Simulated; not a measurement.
The parent structure is HgTe in the zinc blende structure (space group F-43m, No. 216).

```xyz
2
Lattice="0.0000 3.2549 3.2549 3.2549 0.0000 3.2549 3.2549 3.2549 0.0000" Properties=species:S:1:pos:R:3 pbc="T T T"
Te     4.8823     4.8823     4.8823
Hg     0.0000     0.0000     0.0000
```

Level of theory: PBEsol (PAW, no SOC).

Base values:

```
Item       Result
--------  -------
Band gap     zero
Pressure  0.0 GPa
```

Now apply this change: every lattice vector is stretched by 0.37 %, atoms relaxed at fixed cell.

### Question
Estimate the effect on the energy relative to the base, band gap and pressure.

### Answer
The energy rises by 0.5 meV/atom; the band gap is still zero; the pressure goes from zero to -0.5 GPa.

The mesh was chosen for an insulator and is coarse for the gapless case. With Hg and Te present, leaving out spin-orbit coupling can change the band edges. The stretched cell carries an imposed strain; the base is relaxed. Whether these cells are dynamically stable was not tested. All final runs are without spin polarisation. The zero gap is a property of the material: HgTe is a semimetal with inverted bands, whose highest filled and lowest empty levels are degenerate at Γ by cubic symmetry, which a uniform stretch keeps.
